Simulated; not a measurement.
We consider L1₀ (CuAu-type) FePd, described by LDA (PAW).

Numerical settings: plane-wave cutoff 520 eV, 20×20×16 k mesh (along the axes of the cell as run), Fermi–Dirac smearing 0.05 eV, spin-polarised with parallel moments, scalar-relativistic PAW data made under PBE.

Response to compression and expansion (c/a stays at 1.394):

Shape and atoms are relaxed at each volume.

```json
[
 {"V (Å³/atom)": "12.239", "P (GPa)": "9.89", "moment (μB per cell of 2 atoms)": "3.12"},
 {"V (Å³/atom)": "12.494", "P (GPa)": "4.67", "moment (μB per cell of 2 atoms)": "3.15"},
 {"V (Å³/atom)": "12.749", "P (GPa)": "0.00", "moment (μB per cell of 2 atoms)": "3.17"},
 {"V (Å³/atom)": "13.004", "P (GPa)": "-4.16", "moment (μB per cell of 2 atoms)": "3.19"},
 {"V (Å³/atom)": "13.259", "P (GPa)": "-7.84", "moment (μB per cell of 2 atoms)": "3.21"}
]
```

The program is a quantum-chemistry and plane-wave code.
